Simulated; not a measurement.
# PBE against r2SCAN: InN, pressure 18 GPa

The parent structure is InN in the wurtzite structure (space group P6_3mc, No. 186; a = 3.581 Å, c = 5.788 Å).

(Cell as relaxed with PBE.)

Levels (PAW, earlier PAW set): PBE (420 eV, spin-orbit coupling left out); r2SCAN (500 eV, no SOC).

Each level relaxes its own structure.

```csv
base,PBE,r2SCAN
volume per atom,16.07 Å³,15.60 Å³
lattice parameter a,3.581 Å,3.548 Å
```

Now apply this change: a hydrostatic pressure of 18 GPa.

```tsv
quantity	PBE	r2SCAN
c/a ratio	1.610	1.605
volume per atom	14.34 Å³	14.08 Å³
```

PBE's c/a ratio lies 0.0044 above r2SCAN's; PBE's volume per atom lies 0.26 Å³ above r2SCAN's (1.9 %). Neither level is exact; r2SCAN is the comparison here, not a measurement.

Load acts through the strain it causes; cell and atoms are relaxed under it. No phonon test of stability was made. Tetrahedral semiconductors of this kind turn to denser phases somewhere between about 1 and 50 GPa; those were not computed, so compressed cells here can lie past the real transition. All final runs are without spin polarisation.
